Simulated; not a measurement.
Surface energy of the (11-21) surface of hcp Hf in its 1x1 cell, outermost plane spacing 0.76 Å in the ideal cut, worked from total energies, which count from the potentials' own zero.

All values below come from r2SCAN, at the PBE geometry (plane waves to 500 eV, PAW).

Set-up: 14 atoms, 9.9 Å thick at the start (thin: gaps and levels are the slab's own); mesh 8x7x1; 0.1 eV smearing; dipole correction on; single point; on the structure that PBE left under its start's symmetry; no spin, no spin-orbit, no U.

```json
[
 {"quantity": "slab, Hf14", "value": "-220255.0882 eV"},
 {"quantity": "bulk cell, Hf2, on the slab's in-plane mesh", "value": "-31466.1224 eV"},
 {"quantity": "area of one face", "value": "29.501 Å²"}
]
```

### Question
What surface energy follows, as the mean over the slab's two faces?

### Answer
the slab holds N = 7 bulk cells, so E(slab) − N·E(bulk) = 7.769 eV. Divided by 2A = 59.00 Å² this is 131.7 meV/Å², and with 1 eV/Å² = 16.02 J/m², γ = 2.11 J/m².
